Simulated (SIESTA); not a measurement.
# Worked example: self-consistent single point of RbMg₆Ni (Amm2, 8 atoms in the cell) in SIESTA

Level of theory: GGA PBEsol, numerical atomic orbitals TZP, PseudoDojo PBEsol standard norm-conserving potentials (rewritten from UPF to PSML) (SIESTA).

This input was run:

```
# files in the folder: Rb.psml Mg.psml Ni.psml (PseudoDojo PBEsol standard)
SystemName  RbMg6Ni
SystemLabel siesta

NumberOfAtoms                8
NumberOfSpecies              3
%block ChemicalSpeciesLabel
  1 37 Rb
  2 12 Mg
  3 28 Ni
%endblock ChemicalSpeciesLabel
LatticeConstant              1.0 Bohr
%block LatticeVectors
     8.483264032    0.000000000    0.000000000
     0.000000000    5.992982945   14.173522301
     0.000000000   -5.992982945   14.173522301
%endblock LatticeVectors
AtomicCoordinatesFormat      Fractional
%block AtomicCoordinatesAndAtomicSpecies
     0.000000000    0.211460000    0.211460000  1
     0.500000000    0.783710000    0.298730000  2
     0.500000000    0.298730000    0.783710000  2
     0.500000000    0.821050000    0.821050000  2
     0.000000000    0.651550000    0.174470000  2
     0.000000000    0.174470000    0.651550000  2
     0.000000000    0.657010000    0.657010000  2
     0.500000000    0.402040000    0.402040000  3
%endblock AtomicCoordinatesAndAtomicSpecies

XC.functional                GGA
XC.authors                   PBEsol
PAO.BasisSize                TZP
PAO.EnergyShift              0.01 Ry
MeshCutoff                   350 Ry
%block kgrid.MonkhorstPack
    5   0   0  0.0
    0   4   0  0.0
    0   0   4  0.0
%endblock kgrid.MonkhorstPack
OccupationFunction           FD
ElectronicTemperature        0.1 eV

MaxSCFIterations             150
SCF.Mixer.Method             Pulay
SCF.Mixer.Weight             0.25
SCF.Mixer.History            8
SCF.DM.Tolerance             1.0E-05
Diag.ParallelOverK           true
WriteForces                  true
```

The program printed (abridged):

```
reinit: Reading from file input.fdf

reinit: System Name: RbMg6Ni
reinit: System Label: siesta

coor:   Atomic-coordinates input format  =     Fractional

siesta: Atomic coordinates (Bohr) and species
siesta:      0.00000   0.00000   5.99427  1        1
siesta:      4.24163   2.90648  15.34199  2        2
siesta:      4.24163  -2.90648  15.34199  2        3
siesta:      4.24163   0.00000  23.27434  2        4
siesta:      0.00000   2.85913  11.70761  2        5
siesta:      0.00000  -2.85913  11.70761  2        6
siesta:      0.00000   0.00000  18.62429  2        7
siesta:      4.24163   0.00000  11.39665  3        8

siesta: System type = bulk

initatomlists: Number of atoms, orbitals, and projectors:      8    95    84

siesta: ******************** Simulation parameters ****************************
redata: Spin configuration                          = none
redata: Time-Reversal Symmetry                      = T
redata: Number of Atomic Species                    =        3
redata: Mesh Cutoff                                 =   350.0000 Ry
redata: Net charge of the system                    =     0.0000 |e|
redata: Min. number of SCF Iter                     =        0
redata: Max. number of SCF Iter                     =      150
redata: SCF convergence failure will abort job
redata: SCF mix quantity                            = Hamiltonian
redata: Mix DM or H after convergence               =   F
redata: Recompute H after scf cycle                 =   F
redata: Mix DM in first SCF step                    =   T
redata: No kicks to SCF
redata: DM Mixing Weight for Kicks                  =     0.5000
redata: Require Harris convergence for SCF          =   F
redata: Harris energy tolerance for SCF             =     0.000100 eV
redata: Require DM convergence for SCF              =   T
redata: DM tolerance for SCF                        =     0.000010
redata: Require EDM convergence for SCF             =   F
   [... lines left out ...]
diag: Parallel distribution                         =     1 x     1
diag: Used triangular part                          = Lower
diag: Absolute tolerance                            =  0.100E-15
diag: Orthogonalization factor                      =  0.100E-05
diag: Memory factor                                 =  1.0000

superc: Internal auxiliary supercell:     5 x     5 x     5  =     125
superc: Number of atoms, orbitals, and projectors:   1000  11875  10500

                        Single-point calculation

superc: Internal auxiliary supercell:     5 x     5 x     5  =     125
superc: Number of atoms, orbitals, and projectors:   1000  11875  10500

outcell: Unit cell vectors (Ang):
        4.489150    0.000000    0.000000
        0.000000    3.171350    7.500305
        0.000000   -3.171350    7.500305

outcell: Cell vector modules (Ang)   :    4.489150    8.143220    8.143220
outcell: Cell angles (23,13,12) (deg):     45.8401     90.0000     90.0000
outcell: Cell volume (Ang**3)        :    213.5587
new_DM -- step:     1
Initializing Density Matrix...

Attempting to read DM from file... Failed...
DM filled with atomic data:

InitMesh: MESH = 64 x 90 x 90 = 518400
InitMesh: Mesh cutoff (required, used) =   350.000   397.951 Ry

stepf: Fermi-Dirac step function
        iscf     Eharris(eV)        E_KS(eV)     FreeEng(eV)     dDmax    Ef(eV) dHmax(eV)
   scf:    1   -14861.099003   -14936.639051   -14936.886578  2.840977 -2.655130 42.542950
   scf:    2   -14796.642659   -14930.162350   -14930.304779  1.764274 -3.493319 48.714971
   scf:    3   -14977.305653   -14957.161489   -14957.287771  0.562027 -3.302396 25.961901
   scf:    4   -14971.245028   -14969.132624   -14969.276875  0.636286 -3.146129  1.911737
   scf:    5   -14825.143427   -14921.319084   -14921.613418  0.936040 -2.664471 49.708436
   scf:    6   -14924.846763   -14963.819994   -14963.952047  0.801782 -3.319284 17.611076
   [... 8 lines left out ...]
   scf:   15   -14969.256556   -14969.256604   -14969.406187  0.000315 -3.198345  0.005140
   scf:   16   -14969.256651   -14969.256628   -14969.406187  0.000188 -3.198462  0.006145
   scf:   17   -14969.256596   -14969.256612   -14969.406187  0.000124 -3.198415  0.001437
   scf:   18   -14969.256619   -14969.256616   -14969.406187  0.000024 -3.198432  0.000015
   scf:   19   -14969.256616   -14969.256616   -14969.406187  0.000001 -3.198433  0.000012
SCF Convergence by DM+H criterion
max |DM_out - DM_in|         :     0.0000012958
max |H_out - H_in|      (eV) :     0.0000116283
SCF cycle converged after 19 iterations

Using DM_out to compute the final energy and forces

siesta: E_KS(eV) =           -14969.2566

siesta: E_KS - E_eggbox =    -14969.2566

siesta: Atomic forces (eV/Ang):
     1   -0.000000   -0.000000   -0.053561
     2   -0.000000    0.278261    0.257468
     3    0.000000   -0.278261    0.257468
     4   -0.000000   -0.000000    0.017186
     5   -0.000000    0.083070    0.068971
     6   -0.000000   -0.083070    0.068971
     7    0.000000    0.000000   -0.209729
     8   -0.000000    0.000000   -0.448526
   Tot   -0.000000   -0.000000   -0.041752
   Max    0.448526
   Res    0.152627    sqrt( Sum f_i^2 / 3N )
   Max    0.448526    constrained

Stress tensor Voigt[x,y,z,yz,xz,xy] (kbar):       -1.38        9.02       -3.65       -0.00        0.00        0.00
(Free)E + p*V (eV/cell)   -14969.5835
Target enthalpy (eV/cell)   -14969.4062

siesta: Program's energy decomposition (eV):
siesta: Ebs     =     -3507.637653
siesta: Eions   =     18360.377153
siesta: Ena     =      1176.606376
siesta: Ekin    =      7870.935332
siesta: Enl     =     -3706.025647
siesta: Eso     =         0.000000
siesta: Edftu   =         0.000000
siesta: DEna    =        81.747133
siesta: DUscf   =         2.265127
siesta: DUext   =         0.000000
siesta: Ex      =     -1909.331848
siesta: Ec      =      -125.075935
siesta: Exc     =     -2034.407783
siesta: Eharris =    -14969.256616
siesta: Etot    =    -14969.256616
siesta: FreeEng =    -14969.406187

siesta: Atomic forces (eV/Ang):
siesta:      1   -0.000000   -0.000000   -0.053561
siesta:      2   -0.000000    0.278261    0.257468
siesta:      3    0.000000   -0.278261    0.257468
siesta:      4   -0.000000   -0.000000    0.017186
siesta:      5   -0.000000    0.083070    0.068971
siesta:      6   -0.000000   -0.083070    0.068971
siesta:      7    0.000000    0.000000   -0.209729
siesta:      8   -0.000000    0.000000   -0.448526
siesta: ----------------------------------------
siesta:    Tot   -0.000000   -0.000000   -0.041752

siesta: Stress tensor (static) (eV/Ang**3):
siesta:    -0.000859    0.000000    0.000000
siesta:     0.000000    0.005627   -0.000000
siesta:     0.000000   -0.000000   -0.002278

siesta: Cell volume =        213.558672 Ang**3

siesta: Pressure (static):
siesta:                Solid            Molecule  Units
siesta:          -0.00000904         -0.00003837  Ry/Bohr**3
siesta:          -0.00083004         -0.00352320  eV/Ang**3
siesta:          -1.32987793         -5.64478184  kBar
```

The run converged in 19 iterations.

The starting cell comes from a database of computed structures (which also holds hypothetical and non-ambient phases and stackings), without a prior relaxation at this level. Spin polarisation is off. Values carry the incompleteness of an atom-centred basis.

Cost on one core of a shared machine: roughly 2 min.
